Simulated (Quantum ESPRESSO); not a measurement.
Input and output of a self-consistent single point for HgS (P3_221, 6 atoms in the cell) (Quantum ESPRESSO).

Computed with PBE, GBRV 1.5 ultrasoft (PBE) pseudopotentials (plane waves; Quantum ESPRESSO).

The change in words: lattice scaled by 0.98. Reference geometry:
```
HgS
1.0
    4.43071     0.00000     0.00000
   -2.21536     3.83711     0.00000
    0.00000     0.00000     9.74559
Hg S
3 3
Direct
  0.24155   0.00000   0.66667
  0.00000   0.24155   0.33333
  0.75845   0.75845   0.00000
  0.54349   0.00000   0.16667
  0.00000   0.54349   0.83333
  0.45651   0.45651   0.50000
```

Reference input (self-consistent single point, DFT, PBE, plane waves, GBRV 1.5 ultrasoft (PBE) pseudopotentials): ecutwfc = 40 Ry; ecutrho = 200 Ry; occupations = fixed; potentials = {Hg: hg_pbe_v1.uspp.F.UPF, S: s_pbe_v1.4.uspp.F.UPF}; K_POINTS = automatic 5 5 2 0 0 0; nbnd = 31; conv_thr = 1e-09 Ry. This run's input differs from it in these lines:

```diff
@@ -10,4 +10,4 @@
     ibrav = 4,
-    celldm(1) = 8.3728279829,
-    celldm(3) = 2.199555044068,
+    celldm(1) = 8.2053717650,
+    celldm(3) = 2.199554906406,
     nat = 6,
@@ -26,8 +26,8 @@
 ATOMIC_POSITIONS {alat}
-Hg    0.2415500000    0.0000000000    1.4663700294
-Hg   -0.1207750000    0.2091884363    0.7331850147
+Hg    0.2415500000    0.0000000000    1.4663699376
+Hg   -0.1207750000    0.2091884363    0.7331849688
 Hg    0.3792250000    0.6568369675    0.0000000000
-S     0.5434900000    0.0000000000    0.3665925073
-S    -0.2717450000    0.4706761467    1.8329625367
-S     0.2282550000    0.3953492571    1.0997775220
+S     0.5434900000    0.0000000000    0.3665924844
+S    -0.2717450000    0.4706761467    1.8329624220
+S     0.2282550000    0.3953492571    1.0997774532
 K_POINTS {automatic}
```

Output (repeated stretches shortened):

```
     Self-consistent Calculation

     iteration #  1     ecut=    40.00 Ry     beta= 0.70

     Threshold (ethr) on eigenvalues was too large:
     Diagonalizing with lowered threshold

     total energy              =    -395.49491236 Ry
     estimated scf accuracy    <       0.42803323 Ry

     iteration #  2     ecut=    40.00 Ry     beta= 0.70

     total energy              =    -395.61604052 Ry
     estimated scf accuracy    <       0.34862684 Ry

     iteration #  3     ecut=    40.00 Ry     beta= 0.70

     total energy              =    -395.68549721 Ry
     estimated scf accuracy    <       0.00539256 Ry

   [... 5 blocks of this kind left out ...]

     iteration #  9     ecut=    40.00 Ry     beta= 0.70

     total energy              =    -395.68819180 Ry
     estimated scf accuracy    <          8.7E-09 Ry

     iteration # 10     ecut=    40.00 Ry     beta= 0.70
     End of self-consistent calculation

     highest occupied, lowest unoccupied level (ev):     5.7534    7.6871

!    total energy              =    -395.68819180 Ry
     estimated scf accuracy    <          8.7E-11 Ry

     convergence has been achieved in  10 iterations

     Forces acting on atoms (cartesian axes, Ry/au):

     atom    1 type  1   force =     0.00051826    0.00000000   -0.00000000
     atom    2 type  1   force =    -0.00025913    0.00044883   -0.00000000
     atom    3 type  1   force =    -0.00025913   -0.00044883    0.00000000
     atom    4 type  2   force =    -0.01802905    0.00000000    0.00000000
     atom    5 type  2   force =     0.00901453   -0.01561362   -0.00000000
     atom    6 type  2   force =     0.00901453    0.01561362    0.00000000

     Total force =     0.031240     Total SCF correction =     0.000005

          total   stress  (Ry/bohr**3)                   (kbar)     P=       29.24
   0.00017151   0.00000000  -0.00000000           25.23        0.00       -0.00
   0.00000000   0.00017151  -0.00000000            0.00       25.23       -0.00
  -0.00000000  -0.00000000   0.00025325           -0.00       -0.00       37.25

   JOB DONE.
```

The run converged in 10 iterations. Against the reference run the free energy goes up by 11.8 meV/atom, the pressure goes from -0.40 to 2.92 GPa, the largest force goes from 0.115 to 0.464 eV/Å and the gap on the mesh goes from 1.715 to 1.934 eV.

The starting cell comes from a database of computed structures (which also holds hypothetical and non-ambient phases and stackings), without a prior relaxation at this level. For this run, on top of that: lattice scaled by 0.98. Spin-orbit coupling is off.
